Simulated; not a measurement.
Adsorption energy and surface dipole of H2 on the 1x1 (101) surface of anatase TiO2 (cut with top plane O), one in a 2x1 cell, started at the site 'hollow O-O-O over O at depth 4.4 Å', worked from the runs' numbers; total energies count from the potentials' own zero.

All values below come from PBE with D3(BJ) dispersion (plane waves to 420 eV, PAW).

Slab: 38 atoms, 9.4 Å thick at the start under the adsorbate (thin: gaps and levels are the slab's own); k 3x4x1, smearing 0.01 eV, dipole-corrected; 14 atoms held, the rest relaxed; no symmetry held; no spin, no spin-orbit, no U. At the end no host atom lies within bonding distance. In D3-corrected PBE this state lies 0.08 eV over the lowest of the starts that converged ('over Ti at depth 1.4 Å').

| quantity | value |
|---|---|
| slab with the adsorbate | -43701.011 eV |
| clean slab, same cell and mesh | -43669.196 eV |
| reference, H2(g) | -31.747 eV |
| area of the cell | 39.58 Å² |
| change of the step from the bottom to the top vacuum level | 0.048 eV |

Q: What is the adsorption energy against this reference?

A: E(slab + adsorbate) − E(slab) − E(reference) = -0.07 eV, so in this state the adsorbate is more stable than in the reference, at a coverage of 2.53 a nm².
